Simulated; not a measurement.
**A computed series for HgSe: response to strain**

The reference is HgSe in the zinc blende structure (space group F-43m, No. 216; a = 6.063 Å). Axes: x, y, z lie along the cube axes.

Strains are applied to the cell and any free atomic positions relax; under biaxial strain the out-of-plane vector relaxes too.

Calculations: LDA (plane waves to 420 eV, PAW, spin-orbit coupling left out).

Candidates:
(a) biaxial strain +2.08 %, plane normal [111], relaxed out of plane
(b) biaxial strain +0.42 %, plane normal [111], relaxed out of plane
(c) biaxial strain −1.67 %, plane normal [111], relaxed out of plane

Notes on the quantities. energy relative to the base: free energy F.

Question: Order them by energy relative to the base, lowest first.

Answer: (b) biaxial strain +0.42 %, plane normal [111], relaxed out of plane (+0.3 meV/atom), (c) biaxial strain −1.67 %, plane normal [111], relaxed out of plane (+4.4 meV/atom), (a) biaxial strain +2.08 %, plane normal [111], relaxed out of plane (+6.8 meV/atom)

The mesh was chosen for an insulator and is coarse for the gapless case. Whether these cells are dynamically stable was not tested. All final runs are without spin polarisation.

The program is a quantum-chemistry and plane-wave code.
